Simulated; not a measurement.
Ge: energy against strain

Ge (diamond, Fd-3m, 23.909 Å³/atom at rest) under an equal strain ε in the (111) plane with the normal axis free, as in a coherent film. PBE in a plane-wave DFT program (PAW, default set), 420 eV, 14×14×14 Γ-centred mesh, Fermi-Dirac smearing 0.05 eV; ions are relaxed within the symmetry of each cell.

Here s stands for strain and y for E less E0.

| strain (%) | E less E0 (meV/atom) |
|---|---|
| -1.25 | 3.47 |
| -0.83 | 1.49 |
| -0.42 | 0.37 |
| 0.00 | 0.00 |
| 0.42 | 0.39 |
| 0.83 | 1.47 |
| 1.25 | 3.25 |
| 2.50 | ? |

Taking a parabola for y over the 7 complete rows: Least squares gives y = 0.000 - 0.0583·s + 2.1501·s². Residuals (row less fit): 0.038, -0.040, -0.034, 0.000, 0.035, 0.037, -0.037; standard error 0.045 (degrees of freedom: 4). Twice the quadratic coefficient over the volume, 2 × 2.1501 meV × 10⁴ × 0.1602 / 23.909 Å³, is twice the biaxial elastic modulus of this plane = 288 ± 4 GPa.

Problem. What does the fit predict for y at s = 2.50, and how far is the calculated value from it?

Solution. y = 0.000 - 0.0583 × 2.50 + 2.1501 × 2.50² = 13.292 meV/atom. The calculation gives 12.55 meV/atom, 0.742 meV/atom below the prediction (5.9 % of the range of y in the table). The row lies outside the fitted rows, so this is an extrapolation. From the scatter of the fitted rows alone, a prediction at this place has a standard error of 0.172 meV/atom, so the miss is 4.3 times that.

One order more, fitted to all 13 runs of the series, follows each within 0.02, so the miss is the next term of a smooth law. This level leaves no gap over 0.05 eV at strain -1.25, -0.83, -0.42, 0.00, 0.42, 0.83, 1.25, 2.50, where the mesh may be coarse. Rows are the converged runs of the series near zero and its far end; series whose fitted rows scatter by over a few per cent of the range, as at a crossing or softening among them, aren't shown in this form. Most that stay on the fit to the last digits aren't either.
